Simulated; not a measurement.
Starting geometry of a relaxation of a model of amorphous Si64, as a machine-learned potential (CHGNet) and a short ab initio anneal left it, thermal displacements included (the thermostat lags, so the frame can be far hotter than the set 300 K). It is a model cell: composition and starting density were chosen by hand, and all elements were melted together.

```
CELL_PARAMETERS angstrom
     11.12623     0.00000     0.00000
      0.00000    11.12623     0.00000
      0.00000     0.00000    11.12623
ATOMIC_POSITIONS crystal
  Si 0.24348 0.36622 0.70973
  Si 0.57742 0.89984 0.37725
  Si 0.08182 0.49224 0.06182
  Si 0.21091 0.07144 0.67534
  Si 0.69825 0.97541 0.23639
  Si 0.23396 0.57508 0.73792
  Si 0.48221 0.84406 0.78465
  Si 0.56041 0.40232 0.73232
  Si 0.25045 0.48945 0.20386
  Si 0.88717 0.91516 0.14447
  Si 0.34180 0.37212 0.50882
  Si 0.70380 0.80377 0.52478
  Si 0.00583 0.81231 0.82118
  Si 0.17102 0.13584 0.43916
  Si 0.76271 0.49972 0.83276
  Si 0.83299 0.08846 0.38682
  Si 0.31454 0.74624 0.04277
  Si 0.46349 0.17844 0.48118
  Si 0.65019 0.05072 0.83713
  Si 0.12104 0.99726 0.09973
  Si 0.86282 0.72567 0.06465
  Si 0.27427 0.87230 0.54861
  Si 0.15995 0.66465 0.93174
  Si 0.70137 0.86419 0.74165
  Si 0.42203 0.22250 0.69653
  Si 0.96968 0.66482 0.64312
  Si 0.28782 0.28086 0.15904
  Si 0.92466 0.26018 0.69523
  Si 0.49857 0.70850 0.94880
  Si 0.43939 0.13305 0.04964
  Si 0.92398 0.22894 0.22952
  Si 0.13526 0.60167 0.53148
  Si 0.07283 0.88551 0.64223
  Si 0.72486 0.43414 0.02336
  Si 0.17702 0.30608 0.95817
  Si 0.68276 0.22502 0.49662
  Si 0.37630 0.69851 0.65314
  Si 0.65048 0.77896 0.10816
  Si 0.95839 0.20382 0.90413
  Si 0.54258 0.49401 0.93001
  Si 0.40433 0.05220 0.82696
  Si 0.36172 0.00808 0.38296
  Si 0.54471 0.71295 0.28442
  Si 0.16564 0.06345 0.88980
  Si 0.32215 0.68886 0.25058
  Si 0.66976 0.08276 0.05289
  Si 0.48964 0.53097 0.58278
  Si 0.65351 0.59944 0.45872
  Si 0.17556 0.73881 0.37880
  Si 0.31587 0.96624 0.01672
  Si 0.10018 0.27352 0.57323
  Si 0.90968 0.81705 0.50360
  Si 0.13266 0.17517 0.22856
  Si 0.81270 0.24140 0.06870
  Si 0.78256 0.42706 0.45487
  Si 0.13192 0.42779 0.40662
  Si 0.02305 0.00392 0.45502
  Si 0.94312 0.43400 0.31109
  Si 0.88407 0.53162 0.14346
  Si 0.99668 0.84796 0.31363
  Si 0.71296 0.23407 0.72012
  Si 0.96591 0.99690 0.93175
  Si 0.87365 0.47724 0.64967
  Si 0.81583 0.72035 0.84485
```

All values below come from PBE, scalar-relativistic without spin-orbit coupling (plane waves to 420 eV, PAW). Sampling: one k-point at (1/4, 1/4, 1/4); Fermi-Dirac width 0.05 eV; no spin polarisation. The cell may change its volume, not its shape.

Neighbours within Si-Si 2.68 Å count as bonded.

### Question
What does the relaxation do?

### Answer
The energy falls by 151 meV/atom in 39 steps, and the largest force component goes from 2.67 to 0.019 eV/Å. The calculation finished and met its thresholds. The volume changes by -2.1 %, to 1348.8 Å³ (the energy change holds a step of up to some meV/atom where a fresh plane-wave basis is taken at the new cell). Stress components of up to 0.7 GPa stay. Mean coordination at one set of cut-offs (metal atoms count anions alone where O, N, F or Cl are present): Si 3.94 to 4.00. A later run seeded with moments lost them.

### Question
Which 12 atoms move most, and how (Å, apart from the cell's own change and a common shift)?

### Answer

```
atom     dx     dy     dz
----  -----  -----  -----
Si44   1.68  -1.59  -0.61
Si62   1.01   0.34  -0.51
Si33   1.03   0.08   0.41
Si42   0.08   0.11   0.83
Si4   -0.18   0.29   0.63
Si41   0.22   0.60   0.15
Si22   0.39  -0.49  -0.12
Si7    0.06  -0.58   0.18
Si57  -0.58   0.07   0.15
Si15   0.02   0.57  -0.13
Si34   0.51   0.02  -0.26
Si27  -0.21  -0.14  -0.49
```
